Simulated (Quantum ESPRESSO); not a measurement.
Input and output of a self-consistent single point for a WS₂ bilayer with vacuum along c (P-3m1, 6 atoms in the cell) (Quantum ESPRESSO).

Method of the run: PBEsol+U, PseudoDojo standard norm-conserving (PBESOL) pseudopotentials (plane waves; Quantum ESPRESSO).

```yaml
crystal:
  lattice:
    - [3.18321, 0.00000, 0.00000]
    - [-1.59160, 2.75674, 0.00000]
    - [0.00000, 0.00000, 23.66876]
  atoms:
    - { symbol: W, position: [0.33333, 0.66667, 0.63732] }
    - { symbol: W, position: [0.66667, 0.33333, 0.36268] }
    - { symbol: S, position: [0.33333, 0.66667, 0.29682] }
    - { symbol: S, position: [0.66667, 0.33333, 0.70318] }
    - { symbol: S, position: [0.66667, 0.33333, 0.57144] }
    - { symbol: S, position: [0.33333, 0.66667, 0.42856] }
```

Reference input (self-consistent single point, DFT, PBEsol, plane waves, PseudoDojo standard norm-conserving (PBESOL) pseudopotentials): ecutwfc = 75 Ry; occupations = smearing; smearing = fermi-dirac; degauss = 0.00147 Ry; potentials = {W: W.upf, S: S.upf}; K_POINTS = automatic 6 6 1 0 0 0; conv_thr = 1e-09 Ry. This run's input differs from it in these lines:

```diff
@@ -34,2 +34,4 @@
 6 6 1  0 0 0
+HUBBARD {ortho-atomic}
+U W-5d 8
```

Output, abridged:

```
     Self-consistent Calculation

     iteration #  1     ecut=    75.00 Ry     beta= 0.70

     =================== HUBBARD OCCUPATIONS ===================
     ------------------------ ATOM    1 ------------------------
     Tr[ns(  1)] =   4.45998
     eigenvalues:
       0.384  0.384  0.470  0.470  0.522
     ------------------------ ATOM    2 ------------------------
     Tr[ns(  2)] =   4.45998
     eigenvalues:
       0.384  0.384  0.470  0.470  0.522

     Number of occupied Hubbard levels =    8.9200

     Threshold (ethr) on eigenvalues was too large:
     Diagonalizing with lowered threshold

   [... lines left out ...]

     negative rho (up, down):  4.487E-07 0.000E+00

     total energy              =    -390.19398440 Ry
     estimated scf accuracy    <       1.56361048 Ry

     iteration #  3     ecut=    75.00 Ry     beta= 0.70

     negative rho (up, down):  5.495E-08 0.000E+00

     total energy              =    -390.39178337 Ry
     estimated scf accuracy    <       0.02324446 Ry

   [... 14 blocks of this kind left out ...]

     iteration # 18     ecut=    75.00 Ry     beta= 0.70

     total energy              =    -390.40291570 Ry
     estimated scf accuracy    <          1.9E-09 Ry

     iteration # 19     ecut=    75.00 Ry     beta= 0.70
     End of self-consistent calculation

     =================== HUBBARD OCCUPATIONS ===================
     ------------------------ ATOM    1 ------------------------
     Tr[ns(  1)] =   4.94254
     eigenvalues:
       0.427  0.427  0.484  0.484  0.650
     ------------------------ ATOM    2 ------------------------
     Tr[ns(  2)] =   4.94254
     eigenvalues:
       0.427  0.427  0.484  0.484  0.650

     Number of occupied Hubbard levels =    9.8851

     the Fermi energy is     3.1826 ev

!    total energy              =    -390.40291570 Ry
     estimated scf accuracy    <          1.4E-10 Ry
     smearing contrib. (-TS)   =      -0.00000000 Ry
     internal energy E=F+TS    =    -390.40291570 Ry

     Hubbard energy            =       1.43038946 Ry

     convergence has been achieved in  19 iterations

   [... lines left out ...]

     Total force =     0.002731     Total SCF correction =     0.000051

          total   stress  (Ry/bohr**3)                   (kbar)     P=       -7.98
  -0.00007151   0.00000000   0.00000000          -10.52        0.00        0.00
   0.00000000  -0.00007151   0.00000000            0.00      -10.52        0.00
   0.00000000   0.00000000  -0.00001981            0.00        0.00       -2.91

   JOB DONE.
```

The run converged in 19 iterations. Against the reference run the pressure goes from -1.50 to -0.80 GPa, the largest force goes from 0.106 to 0.045 eV/Å and the gap on the mesh goes from 1.451 to 0.795 eV. The pressure is averaged over a cell that includes the vacuum, so its size depends on the chosen cell height and isn't that of bulk WS₂. The full log also holds: “c_bands:  4 eigenvalues not converged”.

The starting cell comes from a database of computed structures (which also holds hypothetical and non-ambient phases and stackings), without a prior relaxation at this level. Spin-orbit coupling is off. Spin polarisation is off. The U value is a test value, and with U on an open shell several self-consistent states can exist.

Cost on one core of a shared machine: roughly 4 min.
